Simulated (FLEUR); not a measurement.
A working FLEUR input for a sheet of W2C (3 atoms in the cell) (DFT, PBE, all-electron FLAPW (FLEUR, film geometry), scalar-relativistic valence):

```xml
# input of inpgen
W2C sheet
&input film=t /
5.7779058209 -0.0000000382 0.0000000000
-2.8889528774 5.0038132407 0.0000000000
0.0000000000 0.0000000000 13.8024501122 10.8024501122
1.0
1.0 1.0 1.0

3
6 0.0000000000 0.0000000000 0.0000000000
74 0.3333333333 0.6666666667 2.4012250561
74 0.6666666667 0.3333333333 -2.4012250561

&comp jspins=1 /
&kpt div1=8 div2=8 div3=1 gamma=t /
&end /
# inp.xml
<?xml version="1.0" encoding="UTF-8" standalone="no"?>
<fleurInput fleurInputVersion="0.39">
   <comment>
      W2C sheet                                                                                           
   </comment>
   <calculationSetup>
      <cutoffs Kmax="4.6" Gmax="18.4" GmaxXC="18.4" numbands="0"/>
      <scfLoop itmax="80" minDistance="0.00001" maxIterBroyd="15" imix="Anderson" alpha="0.05" precondParam="0.8" spinf="2.0"/>
      <coreElectrons ctail="T" frcor="F" kcrel="0" coretail_lmax="0"/>
      <xcFunctional name="pbe" relativisticCorrections="F"/>
      <magnetism jspins="1"/>
      <soc l_soc="F" theta="0.0" phi="0.0" spav="F"/>
      <expertModes spex="0" secvar="F"/>
      <geometryOptimization l_f="T" forcealpha="1.0" forcemix="BFGS" epsdisp="0.00001" epsforce="0.00001"/>
      <ldaU l_linMix="F" mixParam="0.05" spinf="1.0"/>
   </calculationSetup>
   <cell>
      <bzIntegration valenceElectrons="32.0" mode="hist" fermiSmearingEnergy="0.00367493">
         <kPointListSelection listName="default-1"/>
         <!-- k-points included here -->
         <xi:include xmlns:xi="http://www.w3.org/2001/XInclude" href="kpts.xml"> </xi:include>
      </bzIntegration>
      <!-- symmetry operations included here -->
      <xi:include xmlns:xi="http://www.w3.org/2001/XInclude" href="sym.xml"> </xi:include>
      <filmLattice scale="1.0" dVac="9.9800" dTilda="12.4800">
         <bravaisMatrixFilm>
            <row-1>    5.7779058209000000    -0.0000000382000000</row-1>
            <row-2>   -2.8889528774000000     5.0038132407000004</row-2>
         </bravaisMatrixFilm>
         <vacuumEnergyParameters vacuum="1" spinUp="-.25" spinDown="-.25"/>
      </filmLattice>
   </cell>
   <atomSpecies>
      <species name="Carbon (C)" element="C" atomicNumber="6">
         <mtSphere radius="1.32" gridPoints="467" logIncrement="0.022"/>
         <atomicCutoffs lmax="6" lnonsphr="4"/>
         <electronConfig flipSpins="F">
            <coreConfig>(1s1/2)</coreConfig>
            <valenceConfig>(2s1/2) (2p1/2) (2p3/2)</valenceConfig>
            <stateOccupation state="(2p1/2)" spinUp="0.3333333333333" spinDown="0.3333333333333"/>
            <stateOccupation state="(2p3/2)" spinUp="0.6666666666667" spinDown="0.6666666666667"/>
         </electronConfig>
         <energyParameters s="2" p="2" d="3" f="4"/>
      </species>
      <species name="Tungsten (W)" element="W" atomicNumber="74">
         <mtSphere radius="2.34" gridPoints="823" logIncrement="0.016"/>
         <atomicCutoffs lmax="10" lnonsphr="8"/>
         <electronConfig flipSpins="F">
            <coreConfig>(1s1/2) (2s1/2) (2p1/2) (2p3/2) (3s1/2) (3p1/2) (3p3/2) (4s1/2) (3d3/2) (3d5/2) (4p1/2) (4p3/2) (4d3/2) (4d5/2) (4f5/2) (4f7/2)</coreConfig>
            <valenceConfig>(5s1/2) (5p1/2) (5p3/2) (6s1/2) (5d3/2) (5d5/2)</valenceConfig>
            <stateOccupation state="(5d3/2)" spinUp="0.8" spinDown="0.8"/>
            <stateOccupation state="(5d5/2)" spinUp="1.2" spinDown="1.2"/>
         </electronConfig>
         <energyParameters s="6" p="6" d="5" f="5"/>
         <lo type="SCLO" l="0" n="5" eDeriv="0"/>
         <lo type="SCLO" l="1" n="5" eDeriv="0"/>
      </species>
   </atomSpecies>
   <atomGroups>
      <atomGroup species="Carbon (C)">
         <filmPos label="                   1">.0000000000 .0000000000 .0000000000</filmPos>
         <force calculate="T" relaxXYZ="TTT"/>
      </atomGroup>
      <atomGroup species="Tungsten (W)">
         <filmPos label="                   2">1.000/3.000 -1.000/3.000 2.4012250561</filmPos>
         <filmPos label="                   3">-1.000/3.000 1.000/3.000 -2.4012250561</filmPos>
         <force calculate="T" relaxXYZ="TTT"/>
      </atomGroup>
   </atomGroups>
   <output dos="F" band="F" slice="F">
      <checks vchk="F" cdinf="F"/>
      <bandDOS minEnergy="-.5*Htr" maxEnergy="0.5*Htr" sigma="0.015" storeEVData="T"/>
      <vacuumDOS vacdos="F" integ="F" star="F" nstars="0" locx1="0.0" locy1="0.0" locx2="0.0" locy2="0.0" nstm="0" tworkf="0.0"/>
      <unfoldingBand unfoldBand="F" supercellX="1" supercellY="1" supercellZ="1"/>
      <plotting iplot="0" polar="F">
         <plot TwoD="T" vec1="  1.0  0.0  0.0" vec2="  0.0  1.0  0.0" vec3="  0.0  0.0  1.0" zero="  0.0  0.0 -0.5" file="plot"/>
      </plotting>
      <chargeDensitySlicing numkpt="0" minEigenval="0.0" maxEigenval="0.0" nnne="0" pallst="F"/>
      <specialOutput eonly="F"/>
      <magneticCircularDichroism mcd="F" energyLo="-10.0" energyUp="0.0"/>
   </output>
  <!-- We include the file relax.xml here to enable relaxations (see documentation) -->
  <xi:include xmlns:xi="http://www.w3.org/2001/XInclude" href="relax.xml"> <xi:fallback/> </xi:include>
</fleurInput>
```

The run converged in 27 iterations: free energy E − TS -880839.7307 eV; Fermi level (on the code's own zero) -5.10 eV; largest force (vector length) 1.692 eV/Å. Each of these slips is then made, one at a time:

(1)
```diff
-         <mtSphere radius="1.32" gridPoints="467" logIncrement="0.022"/>
+         <mtSphere radius="1.58" gridPoints="467" logIncrement="0.022"/>
-         <mtSphere radius="2.34" gridPoints="823" logIncrement="0.016"/>
+         <mtSphere radius="2.81" gridPoints="823" logIncrement="0.016"/>
```

(2)
```diff
-      <scfLoop itmax="80" minDistance="0.00001" maxIterBroyd="15" imix="Anderson" alpha="0.05" precondParam="0.8" spinf="2.0"/>
+      <scfLoop itMax="80" minDistance="0.00001" maxIterBroyd="15" imix="Anderson" alpha="0.05" precondParam="0.8" spinf="2.0"/>
```

Q: How does each altered input end?

A: 
(1) Overlapping muffin-tin spheres. The program stopped before any SCF iteration.
```
Error message: Overlapping MT-radii of two neighbours detected.
Error occurred in subroutine: chkmt
Error from PE:0/1
```

(2) A keyword that the program does not know. The program stopped before any SCF iteration.
```
Error message: XML document cannot be validated against Schema.
Error occurred in subroutine: xml%ValidateDoc
Hint: If there are no details listed above this message use 'xmllint --xinclude --schema FleurInputSchema.xsd inp.xml'.
Error from PE:0/1
inp.xml:8: Schemas validity error : Element 'scfLoop', attribute 'itMax': The attribute 'itMax' is not [...]
```

The starting cell was generated: these elements placed on a structure prototype, without a prior relaxation; it need not be a known phase or ordering of this composition. Its lattice was rescaled in the plane by a random factor within 2.5 % of one. Spin-orbit coupling is off. Spin polarisation is off. Values depend on the basis (sphere radii, cutoffs, local orbitals), which need not be converged. In the base run, forces exceed 1 eV/Å.

Left out of this page: 3 runs of the series outside the window shown, repeating another row's setting, or not comparable.
